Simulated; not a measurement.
A periodic model of amorphous Si44O63N22 on silicon (001): Atoms 1 to 72 are the crystal's; the lateral cell is the crystal's, and c was relaxed.

```yaml
crystal:
  lattice:
    - [10.94000, 0.00000, 0.00000]
    - [0.00000, 10.94000, 0.00000]
    - [0.00000, 0.00000, 27.47862]
  atoms:
    - { symbol: Si, position: [0.03705, 0.18564, 0.01552] }
    - { symbol: Si, position: [0.19934, 0.01706, 0.01551] }
    - { symbol: Si, position: [0.00758, 0.74685, 0.01047] }
    - { symbol: Si, position: [0.21380, 0.52664, 0.01082] }
    - { symbol: Si, position: [0.50533, 0.23285, 0.01433] }
    - { symbol: Si, position: [0.71941, 0.03157, 0.99893] }
    - { symbol: Si, position: [0.49093, 0.75317, 0.02057] }
    - { symbol: Si, position: [0.70035, 0.54682, 0.00203] }
    - { symbol: Si, position: [0.11294, 0.36876, 0.05515] }
    - { symbol: Si, position: [0.35903, 0.11938, 0.05872] }
    - { symbol: Si, position: [0.10749, 0.87414, 0.06680] }
    - { symbol: Si, position: [0.35456, 0.62692, 0.06298] }
    - { symbol: Si, position: [0.61425, 0.38818, 0.05535] }
    - { symbol: Si, position: [0.86710, 0.11190, 0.05806] }
    - { symbol: Si, position: [0.62238, 0.88921, 0.05771] }
    - { symbol: Si, position: [0.85917, 0.63107, 0.05277] }
    - { symbol: Si, position: [0.97785, 0.99257, 0.11386] }
    - { symbol: Si, position: [0.23995, 0.25076, 0.10822] }
    - { symbol: Si, position: [0.98376, 0.49719, 0.10280] }
    - { symbol: Si, position: [0.23850, 0.75169, 0.11339] }
    - { symbol: Si, position: [0.49074, 0.00306, 0.10842] }
    - { symbol: Si, position: [0.74267, 0.25400, 0.10348] }
    - { symbol: Si, position: [0.48620, 0.49949, 0.10885] }
    - { symbol: Si, position: [0.74154, 0.75495, 0.10687] }
    - { symbol: Si, position: [0.11260, 0.12240, 0.15733] }
    - { symbol: Si, position: [0.36758, 0.36945, 0.15931] }
    - { symbol: Si, position: [0.11320, 0.61568, 0.15654] }
    - { symbol: Si, position: [0.37089, 0.87632, 0.15948] }
    - { symbol: Si, position: [0.61705, 0.13015, 0.15611] }
    - { symbol: Si, position: [0.86563, 0.37536, 0.15529] }
    - { symbol: Si, position: [0.61424, 0.62666, 0.15591] }
    - { symbol: Si, position: [0.85882, 0.86915, 0.16304] }
    - { symbol: Si, position: [0.99036, 0.25045, 0.20566] }
    - { symbol: Si, position: [0.24271, 0.00032, 0.20752] }
    - { symbol: Si, position: [0.99202, 0.74062, 0.20660] }
    - { symbol: Si, position: [0.24381, 0.49529, 0.20829] }
    - { symbol: Si, position: [0.49310, 0.24607, 0.20956] }
    - { symbol: Si, position: [0.73391, 0.00266, 0.20927] }
    - { symbol: Si, position: [0.49439, 0.75001, 0.20791] }
    - { symbol: Si, position: [0.73803, 0.49704, 0.20472] }
    - { symbol: Si, position: [0.12136, 0.36414, 0.25678] }
    - { symbol: Si, position: [0.36866, 0.11824, 0.26015] }
    - { symbol: Si, position: [0.12069, 0.86654, 0.25438] }
    - { symbol: Si, position: [0.37396, 0.62201, 0.25719] }
    - { symbol: Si, position: [0.61803, 0.37394, 0.25771] }
    - { symbol: Si, position: [0.86205, 0.13253, 0.25632] }
    - { symbol: Si, position: [0.61269, 0.87402, 0.25978] }
    - { symbol: Si, position: [0.86454, 0.61908, 0.25388] }
    - { symbol: Si, position: [0.99624, 0.00175, 0.29824] }
    - { symbol: Si, position: [0.25178, 0.24874, 0.31068] }
    - { symbol: Si, position: [0.98512, 0.48562, 0.30056] }
    - { symbol: Si, position: [0.24301, 0.73924, 0.30662] }
    - { symbol: Si, position: [0.48196, 0.98541, 0.31295] }
    - { symbol: Si, position: [0.73415, 0.24819, 0.31084] }
    - { symbol: Si, position: [0.50978, 0.50900, 0.30843] }
    - { symbol: Si, position: [0.75099, 0.75057, 0.30416] }
    - { symbol: Si, position: [0.12409, 0.10262, 0.35323] }
    - { symbol: Si, position: [0.38379, 0.38690, 0.35750] }
    - { symbol: Si, position: [0.11154, 0.60283, 0.34887] }
    - { symbol: Si, position: [0.36810, 0.84228, 0.36490] }
    - { symbol: Si, position: [0.61292, 0.10851, 0.36024] }
    - { symbol: Si, position: [0.87446, 0.37287, 0.35764] }
    - { symbol: Si, position: [0.65690, 0.61895, 0.35938] }
    - { symbol: Si, position: [0.87319, 0.88614, 0.34912] }
    - { symbol: Si, position: [0.97241, 0.20890, 0.39535] }
    - { symbol: Si, position: [0.20559, 0.94561, 0.40712] }
    - { symbol: Si, position: [0.99162, 0.74465, 0.38964] }
    - { symbol: Si, position: [0.24245, 0.50264, 0.40424] }
    - { symbol: Si, position: [0.49816, 0.24944, 0.40612] }
    - { symbol: Si, position: [0.76434, 0.00179, 0.40871] }
    - { symbol: Si, position: [0.51740, 0.71735, 0.41062] }
    - { symbol: Si, position: [0.81709, 0.52716, 0.41640] }
    - { symbol: Si, position: [0.48180, 0.98354, 0.65429] }
    - { symbol: Si, position: [0.57983, 0.79195, 0.85555] }
    - { symbol: Si, position: [0.14281, 0.18511, 0.56427] }
    - { symbol: Si, position: [0.41732, 0.39739, 0.93301] }
    - { symbol: Si, position: [0.66251, 0.01787, 0.90510] }
    - { symbol: Si, position: [0.98862, 0.88107, 0.90915] }
    - { symbol: Si, position: [0.11588, 0.46484, 0.75297] }
    - { symbol: Si, position: [0.72705, 0.60775, 0.54808] }
    - { symbol: Si, position: [0.96941, 0.51870, 0.60195] }
    - { symbol: Si, position: [0.65774, 0.56400, 0.91596] }
    - { symbol: Si, position: [0.75175, 0.39348, 0.74265] }
    - { symbol: Si, position: [0.42083, 0.01272, 0.88197] }
    - { symbol: Si, position: [0.00493, 0.00413, 0.55236] }
    - { symbol: Si, position: [0.26510, 0.84912, 0.70284] }
    - { symbol: Si, position: [0.81354, 0.32935, 0.84584] }
    - { symbol: Si, position: [0.48886, 0.53757, 0.49668] }
    - { symbol: Si, position: [0.70948, 0.66347, 0.76608] }
    - { symbol: Si, position: [0.28660, 0.24373, 0.72447] }
    - { symbol: Si, position: [0.95034, 0.52983, 0.49613] }
    - { symbol: Si, position: [0.66374, 0.84846, 0.49176] }
    - { symbol: Si, position: [0.28936, 0.86929, 0.95430] }
    - { symbol: Si, position: [0.32033, 0.11468, 0.48247] }
    - { symbol: Si, position: [0.18381, 0.54580, 0.58994] }
    - { symbol: Si, position: [0.37034, 0.11277, 0.78665] }
    - { symbol: Si, position: [0.55343, 0.19007, 0.70995] }
    - { symbol: Si, position: [0.00606, 0.18265, 0.90672] }
    - { symbol: Si, position: [0.56188, 0.21297, 0.83030] }
    - { symbol: Si, position: [0.87779, 0.68793, 0.84691] }
    - { symbol: Si, position: [0.17504, 0.68040, 0.92765] }
    - { symbol: Si, position: [0.94652, 0.27079, 0.50138] }
    - { symbol: Si, position: [0.71026, 0.39253, 0.46503] }
    - { symbol: Si, position: [0.27123, 0.37636, 0.50146] }
    - { symbol: Si, position: [0.31710, 0.83926, 0.81617] }
    - { symbol: Si, position: [0.01034, 0.53413, 0.85539] }
    - { symbol: Si, position: [0.17823, 0.71334, 0.47423] }
    - { symbol: Si, position: [0.13889, 0.31698, 0.63429] }
    - { symbol: Si, position: [0.50732, 0.47396, 0.77535] }
    - { symbol: Si, position: [0.34824, 0.60918, 0.74709] }
    - { symbol: Si, position: [0.44551, 0.93448, 0.55260] }
    - { symbol: Si, position: [0.77176, 0.68924, 0.65199] }
    - { symbol: Si, position: [0.20645, 0.40719, 0.90737] }
    - { symbol: Si, position: [0.64313, 0.81567, 0.60284] }
    - { symbol: Si, position: [0.32512, 0.74641, 0.54258] }
    - { symbol: Si, position: [0.93785, 0.45135, 0.69540] }
    - { symbol: O, position: [0.21482, 0.35282, 0.75412] }
    - { symbol: O, position: [0.26429, 0.63155, 0.43751] }
    - { symbol: O, position: [0.21041, 0.40297, 0.44792] }
    - { symbol: O, position: [0.43695, 0.64384, 0.53202] }
    - { symbol: O, position: [0.83069, 0.32492, 0.78566] }
    - { symbol: O, position: [0.90248, 0.22106, 0.86731] }
    - { symbol: O, position: [0.24736, 0.68292, 0.58954] }
    - { symbol: O, position: [0.15032, 0.03462, 0.57469] }
    - { symbol: O, position: [0.67735, 0.87745, 0.88539] }
    - { symbol: O, position: [0.38681, 0.18556, 0.43794] }
    - { symbol: O, position: [0.29347, 0.97508, 0.91012] }
    - { symbol: O, position: [0.05826, 0.63892, 0.49381] }
    - { symbol: O, position: [0.58683, 0.65091, 0.99880] }
    - { symbol: O, position: [0.87818, 0.67214, 0.41663] }
    - { symbol: O, position: [0.62693, 0.15025, 0.00350] }
    - { symbol: O, position: [0.30018, 0.97823, 0.78841] }
    - { symbol: O, position: [0.42248, 0.02760, 0.50722] }
    - { symbol: O, position: [0.62255, 0.75154, 0.79957] }
    - { symbol: O, position: [0.52823, 0.13308, 0.76909] }
    - { symbol: O, position: [0.18514, 0.22761, 0.67880] }
    - { symbol: O, position: [0.54675, 0.46141, 0.92177] }
    - { symbol: O, position: [0.72371, 0.69340, 0.70745] }
    - { symbol: O, position: [0.05233, 0.46069, 0.80615] }
    - { symbol: O, position: [0.78141, 0.83187, 0.63137] }
    - { symbol: O, position: [0.10963, 0.81965, 0.43150] }
    - { symbol: O, position: [0.41925, 0.58477, 0.80087] }
    - { symbol: O, position: [0.53689, 0.84327, 0.64248] }
    - { symbol: O, position: [0.42430, 0.83225, 0.97652] }
    - { symbol: O, position: [0.59573, 0.31379, 0.44505] }
    - { symbol: O, position: [0.52083, 0.03227, 0.92540] }
    - { symbol: O, position: [0.95234, 0.84170, 0.96579] }
    - { symbol: O, position: [0.22606, 0.48090, 0.53945] }
    - { symbol: O, position: [0.89228, 0.82829, 0.86799] }
    - { symbol: O, position: [0.36982, 0.74304, 0.72237] }
    - { symbol: O, position: [0.66723, 0.31300, 0.85457] }
    - { symbol: O, position: [0.63547, 0.49823, 0.51555] }
    - { symbol: O, position: [0.19905, 0.58780, 0.74500] }
    - { symbol: O, position: [0.01360, 0.39949, 0.51886] }
    - { symbol: O, position: [0.57433, 0.67393, 0.89180] }
    - { symbol: O, position: [0.49561, 0.34028, 0.79981] }
    - { symbol: O, position: [0.96454, 0.20812, 0.96252] }
    - { symbol: O, position: [0.33929, 0.37425, 0.88215] }
    - { symbol: O, position: [0.44672, 0.27017, 0.96122] }
    - { symbol: O, position: [0.89662, 0.59175, 0.65351] }
    - { symbol: O, position: [0.84717, 0.68799, 0.78779] }
    - { symbol: O, position: [0.10386, 0.79140, 0.89699] }
    - { symbol: O, position: [0.21949, 0.01827, 0.45965] }
    - { symbol: O, position: [0.22582, 0.44438, 0.63199] }
    - { symbol: O, position: [0.65970, 0.29715, 0.71633] }
    - { symbol: O, position: [0.73010, 0.71496, 0.50710] }
    - { symbol: O, position: [0.65489, 0.09612, 0.85319] }
    - { symbol: O, position: [0.12277, 0.28068, 0.90029] }
    - { symbol: O, position: [0.01616, 0.24604, 0.45022] }
    - { symbol: O, position: [0.43259, 0.49929, 0.72228] }
    - { symbol: O, position: [0.54498, 0.81205, 0.45587] }
    - { symbol: O, position: [0.85546, 0.12205, 0.40711] }
    - { symbol: O, position: [0.35967, 0.96126, 0.68892] }
    - { symbol: O, position: [0.41825, 0.40818, 0.49980] }
    - { symbol: O, position: [0.41830, 0.01546, 0.60060] }
    - { symbol: O, position: [0.01702, 0.02909, 0.90182] }
    - { symbol: O, position: [0.49665, 0.58245, 0.44055] }
    - { symbol: O, position: [0.42038, 0.26136, 0.69871] }
    - { symbol: O, position: [0.79833, 0.29975, 0.49662] }
    - { symbol: N, position: [0.67113, 0.65242, 0.60352] }
    - { symbol: N, position: [0.13589, 0.54347, 0.89256] }
    - { symbol: N, position: [0.44872, 0.87532, 0.84977] }
    - { symbol: N, position: [0.58689, 0.07935, 0.67291] }
    - { symbol: N, position: [0.91765, 0.06156, 0.65313] }
    - { symbol: N, position: [0.87276, 0.55374, 0.55394] }
    - { symbol: N, position: [0.87228, 0.12205, 0.67960] }
    - { symbol: N, position: [0.25085, 0.22556, 0.51943] }
    - { symbol: N, position: [0.86787, 0.46340, 0.87335] }
    - { symbol: N, position: [0.28532, 0.45955, 0.96055] }
    - { symbol: N, position: [0.98929, 0.38732, 0.64048] }
    - { symbol: N, position: [0.99131, 0.16455, 0.54236] }
    - { symbol: N, position: [0.01887, 0.05922, 0.77968] }
    - { symbol: N, position: [0.59815, 0.88362, 0.54934] }
    - { symbol: N, position: [0.11338, 0.64122, 0.98529] }
    - { symbol: N, position: [0.41695, 0.14254, 0.84617] }
    - { symbol: N, position: [0.67645, 0.32942, 0.60360] }
    - { symbol: N, position: [0.75216, 0.94816, 0.46452] }
    - { symbol: N, position: [0.96065, 0.97968, 0.77143] }
    - { symbol: N, position: [0.61242, 0.26248, 0.58784] }
    - { symbol: N, position: [0.78296, 0.57048, 0.87582] }
    - { symbol: N, position: [0.66216, 0.51212, 0.76708] }
```

All values below come from PBE, scalar-relativistic without spin-orbit coupling (plane waves to 420 eV, PAW).

The film was packed at random, melted and quenched by ab initio MD while the crystal's atoms were held, annealed with the faces free, and all was then relaxed with DFT. The hot cell started wider than the set density and was brought back towards it in steps. It is a model cell: composition and starting density were chosen by hand. No dispersion term was used.

Cut-offs for bonds: Si-Si 2.60 Å, Si-O 2.10 Å, Si-N 2.02 Å, O-O 1.58 Å, O-N 1.64 Å, N-N 1.70 Å. Two cations that share two anions don't count as bonded, nor two that share one unless they lie closer than Si-Si 2.38 Å.

Question: Which bonds join crystal and film, and how many per nm² of interface (two interfaces a cell)?

Answer: Si-O: 22 (9.2 per nm²), Si-N: 4 (1.7 per nm²), Si-Si: 3 (1.3 per nm²).

Question: Give the coordination and bond lengths of the film's atoms.

Answer: 
```
Quantity                                                                                                                   Result
---------------------------------  ----------------------------------------------------------------------------------------------
Mean coordination of Si by anions  3.36 (6 with 2, 17 with 3, 20 with 4, 1 with 5); 21 close contacts or bonds to cations besides
Mean coordination of O                                                                                 2.06 (59 with 2, 4 with 3)
Mean coordination of N                                                                       2.36 (6 with 1, 2 with 2, 14 with 3)
Mean Si-O bond                                                                                           1.672 Å (spread 0.066 Å)
Mean Si-N bond                                                                                           1.753 Å (spread 0.049 Å)
Mean Si-Si bond                                                                                          2.434 Å (spread 0.087 Å)
Mean N-N bond                                                                                 1.201 Å (spread 0.171 Å, 4 counted)
Bond angle at Si                                                                                        mean 108.9°, spread 11.9°
Bond angle at O                                                                                         mean 132.3°, spread 19.2°
Bond angle at N                                                                                         mean 116.9°, spread 13.6°
```

Question: How many Si atoms have 0, 1, 2, 3 and 4 or more oxygen neighbours?

Answer: 0: 58, 1: 13, 2: 23, 3: 17, 4: 5.
